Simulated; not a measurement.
# A computed series for ZnF2: response to strain

Consider ZnF₂ in the rutile structure (space group P4_2/mnm, No. 136; a = 4.8011 Å, c = 3.1749 Å).

Strains are applied to the cell and any free atomic positions relax.

Method: plane-wave PAW DFT at the PBE level (unnamed code 420 eV), scalar-relativistic without spin-orbit coupling.

Notes on the quantities. pressure: mean of the normal stresses, compression positive.

```csv
isotropic strain (%),pressure (GPa)
-3,11.3
-2.4,8.6
-1.8,?
-1.2,3.9
-0.6,1.9
0,0.0
```

Q: Fit P = P₀ − Bδ + Cδ² with δ = (1 + ε)³ − 1 to the rows shown and predict the withheld row.

A: Least squares on the printed values gives P₀ = 0.0 GPa, B = 95.8 GPa (at held cell shape), C = 380 GPa (largest residual 0.0 GPa); this predicts 6.2 GPa, and the run gives 6.1 GPa, in agreement.

Whether these cells are dynamically stable was not tested.
